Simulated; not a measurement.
Consider this model of liquid or glassy (it is in mid-quench) B18Li24O39. The frame is taken from the quench, at a set temperature of 1232 K (mean kinetic temperature of the ramp that ends there 1427 K), run with the CHGNet potential and a short-range wall. O atoms were pushed apart under 1.9 Å during the dynamics, to hinder bonds among them. The volume is set by the preparation, not predicted. It is a model cell: composition and starting density were chosen by hand, and all elements were melted together. The stretch lasted under a few ps.

```yaml
crystal:
  lattice:
    - [9.40870, 0.00000, 0.00000]
    - [0.00000, 9.40870, 0.00000]
    - [0.00000, 0.00000, 9.40870]
  atoms:
    - { symbol: B, position: [0.84305, 0.03070, 0.50130] }
    - { symbol: B, position: [0.18088, 0.88683, 0.00161] }
    - { symbol: B, position: [0.10486, 0.96259, 0.53452] }
    - { symbol: B, position: [0.30087, 0.28705, 0.58889] }
    - { symbol: B, position: [0.13741, 0.44342, 0.69805] }
    - { symbol: B, position: [0.82197, 0.75005, 0.25934] }
    - { symbol: B, position: [0.56490, 0.63414, 0.07318] }
    - { symbol: B, position: [0.79160, 0.27537, 0.48470] }
    - { symbol: B, position: [0.16238, 0.41053, 0.06573] }
    - { symbol: B, position: [0.46099, 0.12656, 0.11634] }
    - { symbol: B, position: [0.86807, 0.54859, 0.06138] }
    - { symbol: B, position: [0.85792, 0.60943, 0.80209] }
    - { symbol: B, position: [0.62830, 0.49605, 0.82872] }
    - { symbol: B, position: [0.51084, 0.88900, 0.21383] }
    - { symbol: B, position: [0.92988, 0.31238, 0.98747] }
    - { symbol: B, position: [0.36410, 0.49147, 0.41156] }
    - { symbol: B, position: [0.13595, 0.54005, 0.29410] }
    - { symbol: B, position: [0.66801, 0.92947, 0.69510] }
    - { symbol: Li, position: [0.50844, 0.37059, 0.96163] }
    - { symbol: Li, position: [0.29140, 0.26629, 0.87100] }
    - { symbol: Li, position: [0.28100, 0.70638, 0.52871] }
    - { symbol: Li, position: [0.47886, 0.84503, 0.87968] }
    - { symbol: Li, position: [0.97312, 0.75309, 0.50766] }
    - { symbol: Li, position: [0.74535, 0.03608, 0.06832] }
    - { symbol: Li, position: [0.90515, 0.02270, 0.82153] }
    - { symbol: Li, position: [0.50923, 0.29107, 0.44152] }
    - { symbol: Li, position: [0.04269, 0.23527, 0.58194] }
    - { symbol: Li, position: [0.25878, 0.93495, 0.33273] }
    - { symbol: Li, position: [0.64240, 0.82361, 0.47357] }
    - { symbol: Li, position: [0.46679, 0.06073, 0.80286] }
    - { symbol: Li, position: [0.93792, 0.48425, 0.41166] }
    - { symbol: Li, position: [0.67426, 0.34272, 0.21413] }
    - { symbol: Li, position: [0.03610, 0.83145, 0.19280] }
    - { symbol: Li, position: [0.33477, 0.62112, 0.92708] }
    - { symbol: Li, position: [0.11568, 0.12576, 0.02227] }
    - { symbol: Li, position: [0.92936, 0.82088, 0.97471] }
    - { symbol: Li, position: [0.65183, 0.54973, 0.56962] }
    - { symbol: Li, position: [0.25832, 0.25655, 0.28438] }
    - { symbol: Li, position: [0.14399, 0.70560, 0.73880] }
    - { symbol: Li, position: [0.68637, 0.22265, 0.77146] }
    - { symbol: Li, position: [0.65023, 0.54042, 0.31706] }
    - { symbol: Li, position: [0.46178, 0.02575, 0.53086] }
    - { symbol: O, position: [0.19388, 0.31004, 0.69625] }
    - { symbol: O, position: [0.83263, 0.90374, 0.23021] }
    - { symbol: O, position: [0.06604, 0.67675, 0.30549] }
    - { symbol: O, position: [0.64778, 0.53520, 0.14226] }
    - { symbol: O, position: [0.91814, 0.72611, 0.74738] }
    - { symbol: O, position: [0.94566, 0.94470, 0.53874] }
    - { symbol: O, position: [0.03279, 0.48331, 0.60118] }
    - { symbol: O, position: [0.43977, 0.18510, 0.99012] }
    - { symbol: O, position: [0.85109, 0.13815, 0.40836] }
    - { symbol: O, position: [0.78027, 0.69465, 0.37802] }
    - { symbol: O, position: [0.27764, 0.80610, 0.94378] }
    - { symbol: O, position: [0.15574, 0.83676, 0.57246] }
    - { symbol: O, position: [0.70142, 0.35475, 0.40255] }
    - { symbol: O, position: [0.39542, 0.17822, 0.59257] }
    - { symbol: O, position: [0.30161, 0.36313, 0.46380] }
    - { symbol: O, position: [0.73627, 0.55115, 0.75970] }
    - { symbol: O, position: [0.87470, 0.41165, 0.10585] }
    - { symbol: O, position: [0.53902, 0.85555, 0.68523] }
    - { symbol: O, position: [0.49447, 0.88703, 0.35038] }
    - { symbol: O, position: [0.29129, 0.56242, 0.31103] }
    - { symbol: O, position: [0.82490, 0.29975, 0.61170] }
    - { symbol: O, position: [0.84602, 0.22884, 0.93975] }
    - { symbol: O, position: [0.89290, 0.68409, 0.12216] }
    - { symbol: O, position: [0.54432, 0.01213, 0.13152] }
    - { symbol: O, position: [0.56410, 0.38126, 0.79436] }
    - { symbol: O, position: [0.24583, 0.54791, 0.73074] }
    - { symbol: O, position: [0.08845, 0.30153, 0.98757] }
    - { symbol: O, position: [0.71616, 0.00314, 0.57761] }
    - { symbol: O, position: [0.55431, 0.59673, 0.92144] }
    - { symbol: O, position: [0.91884, 0.55678, 0.92177] }
    - { symbol: O, position: [0.49179, 0.50496, 0.45062] }
    - { symbol: O, position: [0.43502, 0.19704, 0.25375] }
    - { symbol: O, position: [0.54140, 0.77221, 0.11307] }
    - { symbol: O, position: [0.28061, 0.46069, 0.00904] }
    - { symbol: O, position: [0.10293, 0.41906, 0.20893] }
    - { symbol: O, position: [0.69027, 0.02200, 0.81060] }
    - { symbol: O, position: [0.16385, 0.06132, 0.44835] }
    - { symbol: O, position: [0.19008, 0.93144, 0.15135] }
    - { symbol: O, position: [0.06624, 0.94927, 0.92915] }
```

Level of theory: PBE, scalar-relativistic without spin-orbit coupling (plane waves to 420 eV, PAW). Sampling: the zone centre alone; Fermi-Dirac width 0.1 eV; no spin polarisation.

**Question.** What static pressure (without the ions' kinetic part) does the frame have on this sampling and cutoff?

**Answer.** 3.46 GPa

**Question.** List the forces that the calculation returns.

**Answer.** 
| atom | Fx | Fy | Fz |
|---|---|---|---|
| B1 | -1.75 | 0.75 | -0.56 |
| B2 | -0.02 | 2.02 | 2.42 |
| B3 | -0.91 | -0.32 | -2.69 |
| B4 | 1.05 | -1.49 | -0.12 |
| B5 | 1.44 | 6.61 | -3.36 |
| B6 | 1.90 | 4.78 | -3.89 |
| B7 | 2.71 | -0.90 | -0.76 |
| B8 | -1.25 | -1.99 | -3.66 |
| B9 | 1.01 | -0.23 | 0.13 |
| B10 | -0.54 | 3.08 | 4.53 |
| B11 | 1.41 | 0.91 | -0.20 |
| B12 | 2.40 | 2.79 | -0.55 |
| B13 | -2.20 | 1.93 | 0.99 |
| B14 | 2.06 | -0.44 | -1.91 |
| B15 | 3.72 | 4.97 | 4.86 |
| B16 | -1.67 | -1.82 | -0.43 |
| B17 | 1.94 | 5.23 | -2.25 |
| B18 | -2.55 | 2.66 | 1.88 |
| Li19 | -1.41 | -0.08 | 2.01 |
| Li20 | 0.05 | 0.99 | 0.28 |
| Li21 | 0.29 | -0.55 | 0.07 |
| Li22 | -0.04 | -1.32 | 0.68 |
| Li23 | -0.01 | -0.69 | 0.36 |
| Li24 | -0.10 | -0.30 | 0.45 |
| Li25 | 0.06 | 0.24 | -0.15 |
| Li26 | 0.05 | -0.24 | -0.37 |
| Li27 | -0.80 | 0.25 | -0.51 |
| Li28 | 0.23 | 0.07 | -0.41 |
| Li29 | -0.18 | 0.13 | -0.63 |
| Li30 | 0.39 | 0.82 | -0.12 |
| Li31 | -0.54 | 0.29 | 0.74 |
| Li32 | 0.35 | -0.39 | -0.62 |
| Li33 | -0.43 | 0.26 | 0.81 |
| Li34 | -0.38 | -0.24 | -0.86 |
| Li35 | -0.13 | -2.24 | 0.75 |
| Li36 | -0.37 | -0.93 | -0.57 |
| Li37 | -0.03 | -0.79 | -0.11 |
| Li38 | -0.27 | -0.19 | 0.67 |
| Li39 | -1.00 | 1.01 | 0.39 |
| Li40 | 1.03 | 0.41 | -0.20 |
| Li41 | -0.20 | 0.52 | 2.12 |
| Li42 | 0.35 | -1.42 | -1.09 |
| O43 | 1.22 | -3.98 | -0.19 |
| O44 | -0.25 | -3.12 | -0.15 |
| O45 | 1.47 | -4.99 | 1.88 |
| O46 | -1.94 | 0.21 | -1.33 |
| O47 | -0.57 | 0.53 | -0.33 |
| O48 | 2.55 | -0.22 | 1.36 |
| O49 | 0.53 | -1.09 | 0.49 |
| O50 | -1.17 | -0.01 | -2.54 |
| O51 | -0.59 | 2.58 | 0.74 |
| O52 | -1.17 | -2.07 | 2.26 |
| O53 | 1.62 | -0.99 | -1.77 |
| O54 | 1.69 | -0.82 | 0.87 |
| O55 | 1.02 | 0.38 | -0.52 |
| O56 | -0.23 | 1.31 | 2.25 |
| O57 | -2.04 | 0.07 | -0.05 |
| O58 | 0.07 | 0.29 | -2.65 |
| O59 | -0.26 | -1.41 | -0.15 |
| O60 | 1.30 | 0.15 | -0.34 |
| O61 | -1.26 | -0.41 | 1.32 |
| O62 | -1.81 | 0.29 | 0.54 |
| O63 | 1.18 | -0.64 | 3.49 |
| O64 | -3.98 | -5.43 | -3.21 |
| O65 | -2.66 | -0.80 | 1.10 |
| O66 | 0.94 | -2.58 | -0.69 |
| O67 | -0.33 | -2.39 | -1.19 |
| O68 | -1.31 | -0.86 | 0.21 |
| O69 | -1.50 | 1.11 | -0.18 |
| O70 | -0.08 | -0.82 | -3.11 |
| O71 | -1.02 | 1.13 | 1.35 |
| O72 | 0.39 | -1.30 | 0.57 |
| O73 | 3.64 | 2.38 | 1.30 |
| O74 | 0.19 | -0.27 | -2.49 |
| O75 | -1.07 | -0.35 | 0.15 |
| O76 | -0.83 | -0.91 | 1.32 |
| O77 | 1.34 | 0.83 | 0.95 |
| O78 | 0.13 | -1.66 | 1.48 |
| O79 | -0.50 | 0.72 | 1.50 |
| O80 | 0.29 | 0.32 | -2.08 |
| O81 | -0.67 | 0.67 | -0.25 |
(forces in eV/Å)
